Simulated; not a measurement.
Base system: CdS in the wurtzite structure (space group P6_3mc, No. 186).

```
CELL_PARAMETERS angstrom
      4.19659     0.00000     0.00000
     -2.09830     3.63436     0.00000
      0.00000     0.00000     6.83017
ATOMIC_POSITIONS crystal
  Cd 0.33333 0.66667 0.99917
  Cd 0.66667 0.33333 0.49917
  S  0.33333 0.66667 0.37563
  S  0.66667 0.33333 0.87563
```

Cartesian axes are those of the cell as printed.

Calculations: PBE/PAW, spin-orbit coupling left out, earlier PAW set.

Strains are applied to the cell and any free atomic positions relax; under biaxial strain the out-of-plane vector relaxes too.

One change was made to it. Results:

| quantity | base | after |
|---|---|---|
| electron mass | 0.12 mₑ along c, 0.13 mₑ across (at Γ) | 0.12 mₑ along z, 0.13 mₑ across (at Γ) |
| valence-band top at Γ (three highest levels, from the VBM) | 0.00, 0.00, -0.04 eV | 0.00, -0.09, -0.13 eV |
| shortest interatomic distance | 2.566 Å | 2.539 Å |

**Question.** What was done to the base?
A) isotropic strain −4.45 %
B) biaxial strain −1.49 %, plane normal [001], relaxed out of plane
C) isotropic strain +1.41 %
D) strain tensor (xx, yy, zz, yz, xz, xy) = (−0.37, −1.97, −0.45, −1.13, −0.26, −0.95) %

**Answer.** D, strain tensor (xx, yy, zz, yz, xz, xy) = (−0.37, −1.97, −0.45, −1.13, −0.26, −0.95) %. For comparison, the electron mass in the other runs: isotropic strain −4.45 % gives 0.14 mₑ along c, 0.15 mₑ across (at Γ); isotropic strain +1.41 % gives 0.11 mₑ along c, 0.12 mₑ across (at Γ); biaxial strain −1.49 %, plane normal [001], relaxed out of plane gives 0.12 mₑ out of plane, 0.13 mₑ in plane (at Γ).

The levels and masses belong to the bands next to the band gap. Masses are band curvatures over ±0.01 Å⁻¹ around the edge. Whether these cells are dynamically stable was not tested.
